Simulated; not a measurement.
For L1₂ (Cu3Au-type) Pt3Co, LDA (PAW) gives:

- lattice parameter a = 3.801 Å
- bulk modulus = 288 GPa

Problem. What does HSE06 (plane waves, PAW) give for the same quantities?

Solution. 
- lattice constant a: 3.880 Å (goes up by 2.1 %)
- bulk modulus: 230 GPa (decreases by 20 %)

Changes are worked out from the printed values.

Unless a cell is named, each level is at its own relaxed cell (LDA 13.73, HSE06 14.60 Å³/atom).

Levels without +SOC leave out spin–orbit coupling, which shifts energies and cells of such heavy elements.

Spin-polarised runs: LDA (parallel moments), HSE06 (parallel moments).

The program's density-functional and Hartree–Fock values are scalar-relativistic unless marked +SOC, with PAW data made under PBE.
